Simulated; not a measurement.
The parent structure is AlP in the zinc blende structure (space group F-43m, No. 216).

```yaml
crystal:
  lattice:
    - [0.00000, 2.73931, 2.73931]
    - [2.73931, 0.00000, 2.73931]
    - [2.73931, 2.73931, 0.00000]
  atoms:
    - { symbol: P, position: [0.25000, 0.25000, 0.25000] }
    - { symbol: Al, position: [0.00000, 0.00000, 0.00000] }
```

Cartesian axes are those of the cell as printed.

Level of theory: r2SCAN (PAW; 500 eV plane waves; no spin-orbit coupling).

For the base:

The valley order is X along ⟨100⟩ 1.93 eV; L along ⟨111⟩ 3.28 eV.

Perturbation: tensile biaxial strain of 0.78 % in the plane normal to [111], as in epitaxy on a mismatched substrate; the out-of-plane cell vector and the atoms relax.

Task: What does the calculation give for the valley order, out-of-plane strain and energy relative to the base after the change?

Result: The valley order (the lowest conduction-band minima on the path, energy above the VBM, named in the base's zone) becomes X along [001] 1.88 eV; L along [111] 3.07 eV; L along [1-1-1] 3.21 eV (base: X along ⟨100⟩ 1.93 eV; L along ⟨111⟩ 3.28 eV); the out-of-plane strain is -0.39 %; the energy goes up by 1.6 meV/atom.

The levels and masses belong to the bands next to the band gap. No phonon test of stability was made.
